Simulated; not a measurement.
Base system: PbI₂ in the CdI2 type structure (space group P-3m1, No. 164; a = 4.559 Å, c = 6.973 Å).

The change: every lattice vector is shortened by 4.84 %, atoms relaxed at fixed cell.

Levels (PAW, earlier PAW set): PBE-D3(BJ) (420 eV, no spin-orbit coupling); PBE+SOC (420 eV, spin-orbit coupling included).

The geometry is relaxed with PBE-D3(BJ).

- PBE-D3(BJ) hole mass = 0.35 mₑ along k, 0.28 mₑ across (at A)
- PBE-D3(BJ) lowest conduction level above the VBM at special points = A 1.90 eV; M 2.21 eV; L 2.23 eV; Γ 2.33 eV
- PBE-D3(BJ) width of the top valence band = 1.82 eV

Q: Predict the hole mass, lowest conduction level above the VBM at special points and width of the top valence band from PBE+SOC.

A: The hole mass changes from 0.35 mₑ along k, 0.28 mₑ across (at A) to 0.36 mₑ along k, 0.18 mₑ across (at A); the lowest conduction level above the VBM at special points becomes A 1.06 eV; M 1.71 eV; L 1.89 eV; Γ 1.42 eV (PBE-D3(BJ): A 1.90 eV; M 2.21 eV; L 2.23 eV; Γ 2.33 eV); the width of the top valence band rises by 0.07 eV, from 1.82 eV to 1.89 eV.

Single points use the geometry relaxed with PBE-D3(BJ). The spin-orbit shifts are approximate. With I and Pb present, leaving out spin-orbit coupling can change the band edges. The levels and masses belong to the bands next to the band gap. The cells carry an imposed strain or load. Effective masses come from finite differences of ±0.01 Å⁻¹. Along k means along the line from Γ to the band edge. Whether these cells are dynamically stable was not tested.
